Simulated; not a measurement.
The reference is CaS in the rock salt structure (space group Fm-3m, No. 225; a = 5.712 Å). Axes: x, y, z lie along the cube axes.

The values are results of PBE, no spin-orbit coupling, not measurements.

Base values:

| Item | Result |
|---|---|
| Smallest direct gap | 3.18 eV |
| Pressure | -0.01 GPa |

Modification: the cell is compressed by 2.00 % along z with no lateral relaxation; the atoms relax in the strained cell.

Question: Estimate the effect on the smallest direct gap.

Answer: The smallest direct gap falls by 0.06 eV (3.18 eV → 3.12 eV).

Question: What happens to the pressure?

Answer: The pressure (mean of the normal stresses, compression positive) rises by 1.26 GPa to 1.25 GPa.

Whether these cells are dynamically stable was not tested.
